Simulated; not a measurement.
Interstitial F across 3 hosts. Method: PBE, PAW (plane waves to 420 eV). Charged cells are image-corrected; levels hold to tenths of an eV, spin–orbit coupling is left out, only levels at least 0.1 eV inside the gap count (those within 0.2 eV of an edge may still be shallow), and each defect is the lowest state found from one start.

```csv
host,site at the start,"sites, k-points",gap (eV),localised charge states,levels above the VBM (eV)
metastable anatase TiO2,"void with 4O nearest, no. 2","108, 2×2×2 shifted",2.13,"+1, 0, −1",(+1/0) 0.20; (0/−1) 0.51
rock-salt MgO,void with 4Mg4O nearest,"64, 2×2×2 shifted",4.46,"+1, 0, −1",(+1/0) 0.18; (0/−1) 1.39
rock-salt LiF,void with 4F4Li nearest,"64, 2×2×2 shifted",8.83,"+1, 0, −1",(+1/0) 0.16; (0/−1) 1.96
```

The lowest level as a share of the gap: rock-salt LiF: 0.16 / 8.83 = 0.02; rock-salt MgO: 0.18 / 4.46 = 0.04; metastable anatase TiO2: 0.20 / 2.13, about 0.1.
